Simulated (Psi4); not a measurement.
Psi4 1.11, B3LYP/def2-svp, scf_type pk: propylene glycol (CC(O)CO), 13 atoms. The geometry is a generated start, not checked to be a minimum at this level.

```yaml
task: energy
method: b3lyp
basis: def2-svp
memory: 7 GB
e_convergence: 1e-08
d_convergence: 1e-07
guess: auto, which took SAD (default)
diis_max_vecs: 10 (default)
scf_initial_accelerator: adiis (default)
dft_radial_points: 75 (default)
dft_spherical_points: 302 (default)
basis_functions: 110
grid_points: 276200
```

```xyz
13

C      1.4972     0.2132     0.2628
C      0.0926     0.3848    -0.3034
O     -0.6226     1.4164     0.3516
C     -0.7176    -0.9183    -0.2221
O     -1.9959    -0.7533    -0.7750
H      2.0329     1.1584     0.2202
H      1.4499    -0.1159     1.3006
H      2.0452    -0.5283    -0.3109
H      0.1398     0.7070    -1.3493
H     -0.6018     1.2468     1.3019
H     -0.2241    -1.7163    -0.7810
H     -0.7967    -1.2275     0.8350
H     -2.2988     0.1331    -0.5303
```

The reference run uses exact four-centre integrals (scf_type = pk). Single runs; times are not shown.

Settings tried, all else as in the reference:
- scf_type = mem_df
- scf_type = cd, cholesky_tolerance = 0.01
- scf_type = dfdirj+snlink
- scf_type = cd, cholesky_tolerance = 0.001
- scf_type = dfdirj+cosx, cosx_radial_points_final = 25, cosx_spherical_points_final = 50
- scf_type = dfdirj+cosx
- scf_type = cd, cholesky_tolerance = 0.0001 (default)
- scf_type = dfdirj+cosx, cosx_radial_points_final = 75, cosx_spherical_points_final = 302
- scf_type = cd, cholesky_tolerance = 1e-05
- scf_type = cd, cholesky_tolerance = 1e-06
- scf_type = dfdirj+link
- scf_type = dfdirj+cosx, cosx_radial_points_final = 50, cosx_spherical_points_final = 194

### Question
Sort the settings: which keep to the reference within 0.10 meV/atom in energy, and which don't?

### Answer
Within it: scf_type = cd, cholesky_tolerance = 1e-06. At the edge (between 0.75 and 1.33 times the tolerance): scf_type = mem_df. Outside: scf_type = dfdirj+cosx; scf_type = dfdirj+cosx, cosx_radial_points_final = 50, cosx_spherical_points_final = 194; scf_type = dfdirj+cosx, cosx_radial_points_final = 75, cosx_spherical_points_final = 302; scf_type = dfdirj+link; scf_type = dfdirj+snlink; scf_type = cd, cholesky_tolerance = 1e-05; scf_type = dfdirj+cosx, cosx_radial_points_final = 25, cosx_spherical_points_final = 50; scf_type = cd, cholesky_tolerance = 0.0001 (default); scf_type = cd, cholesky_tolerance = 0.01; scf_type = cd, cholesky_tolerance = 0.001.

```
setting                                                                                   energy against the reference
----------------------------------------------------------------------------------------  ----------------------------
scf_type = cd, cholesky_tolerance = 1e-06                                                              −0.013 meV/atom
scf_type = mem_df                                                                                       −0.12 meV/atom
scf_type = dfdirj+cosx                                                                                  −0.20 meV/atom
scf_type = dfdirj+cosx, cosx_radial_points_final = 50, cosx_spherical_points_final = 194                −0.24 meV/atom
scf_type = dfdirj+cosx, cosx_radial_points_final = 75, cosx_spherical_points_final = 302                −0.24 meV/atom
scf_type = dfdirj+link                                                                                  −0.25 meV/atom
scf_type = dfdirj+snlink                                                                                −0.25 meV/atom
scf_type = cd, cholesky_tolerance = 1e-05                                                               −0.29 meV/atom
scf_type = dfdirj+cosx, cosx_radial_points_final = 25, cosx_spherical_points_final = 50                 −0.60 meV/atom
scf_type = cd, cholesky_tolerance = 0.0001 (default)                                                     −1.3 meV/atom
scf_type = cd, cholesky_tolerance = 0.01                                                                 −3.0 meV/atom
scf_type = cd, cholesky_tolerance = 0.001                                                                −4.0 meV/atom
```

Total energies are compared; such shifts often cancel in part in energy differences. The DFDIRJ builders fit J, which adds its shift to that of exchange. Psi4 runs the final COSX grid once, on the density of the start grid. Also tried and not ranked: scf_type = direct (same energy as a listed run). The tolerance is a choice made for this comparison.
